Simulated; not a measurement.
Consider a 32-atom cell of (Ga,In)As started in the zinc blende structure, site fractions Ga 0.750, In 0.250, short-range order -0.06 among the nearest mixed sites (0 is random, a negative value favours unlike neighbours), space group P1 at the end. Its start:…

```yaml
crystal:
  lattice:
    - [-5.86905, 5.86854, 5.86925]
    - [5.86836, -5.86819, 5.86820]
    - [5.86865, 5.86779, -5.86890]
  atoms:
    - { symbol: In, position: [0.99795, 0.25052, 0.75102] }
    - { symbol: Ga, position: [0.99984, 0.50320, 0.49712] }
    - { symbol: Ga, position: [0.00527, 0.75053, 0.25295] }
    - { symbol: Ga, position: [0.25556, 0.00259, 0.74926] }
    - { symbol: Ga, position: [0.00268, 0.00309, 0.00594] }
    - { symbol: Ga, position: [0.25552, 0.24972, 0.50022] }
    - { symbol: Ga, position: [0.24662, 0.49720, 0.25308] }
    - { symbol: Ga, position: [0.49911, 0.74711, 0.74913] }
    - { symbol: In, position: [0.24688, 0.75029, 0.99727] }
    - { symbol: Ga, position: [0.49682, 0.99967, 0.50336] }
    - { symbol: Ga, position: [0.49783, 0.25249, 0.24715] }
    - { symbol: Ga, position: [0.74713, 0.49999, 0.75012] }
    - { symbol: Ga, position: [0.49986, 0.49438, 0.99405] }
    - { symbol: In, position: [0.74702, 0.74605, 0.50006] }
    - { symbol: In, position: [0.75040, 0.00049, 0.24648] }
    - { symbol: Ga, position: [0.74972, 0.25266, 0.00223] }
    - { symbol: As, position: [0.26403, 0.50109, 0.01492] }
    - { symbol: As, position: [0.25126, 0.75089, 0.73833] }
    - { symbol: As, position: [0.24829, 0.00106, 0.49947] }
    - { symbol: As, position: [0.50088, 0.24892, 0.00035] }
    - { symbol: As, position: [0.25080, 0.25082, 0.25165] }
    - { symbol: As, position: [0.49885, 0.49922, 0.74809] }
    - { symbol: As, position: [0.48716, 0.74936, 0.49948] }
    - { symbol: As, position: [0.74880, 0.00069, 0.98508] }
    - { symbol: As, position: [0.49933, 0.01335, 0.26298] }
    - { symbol: As, position: [0.73736, 0.25107, 0.75171] }
    - { symbol: As, position: [0.74895, 0.48610, 0.49982] }
    - { symbol: As, position: [0.98661, 0.74881, 0.00002] }
    - { symbol: As, position: [0.75093, 0.73684, 0.23764] }
    - { symbol: As, position: [0.01398, 0.99934, 0.76281] }
    - { symbol: As, position: [0.01536, 0.26356, 0.50032] }
    - { symbol: As, position: [0.99918, 0.49889, 0.24790] }
```

The mixing enthalpy is taken against the end members in the zinc blende type, relaxed in the same cell and mesh.

Level of theory: PBE (plane waves to 420 eV, PAW). Spin–orbit coupling is left out; PBE gaps are too small against experiment. Its k-point mesh 3×3×3, Fermi–Dirac width 0.01 eV.

| end member | weight | volume per atom (Å³) | PBE gap (eV) |
|---|---|---|---|
| GaAs | 0.750 | 23.70 | 0.16 |
| InAs | 0.250 | 29.65 | 0.00 |

Q: Predict the alloy's volume, bond lengths, mixing enthalpy and gap.

A: 
* **volume per atom**: 25.12 Å³
* **As–Ga bonds (within 1.22 times the sum of covalent radii)**: 2.502 Å on average, from 2.472 to 2.530 (48)
* **As–In bonds (within 1.22 times the sum of covalent radii)**: 2.646 Å on average, from 2.633 to 2.668 (16)
* **mixing enthalpy per site of the mixed sublattice**: 24 meV
* **departure of the mean lattice parameter from Vegard's line**: under 0.15 %, inside the noise of the relaxations
* **PBE gap over the mesh and listed points off it**: closed or nearly so
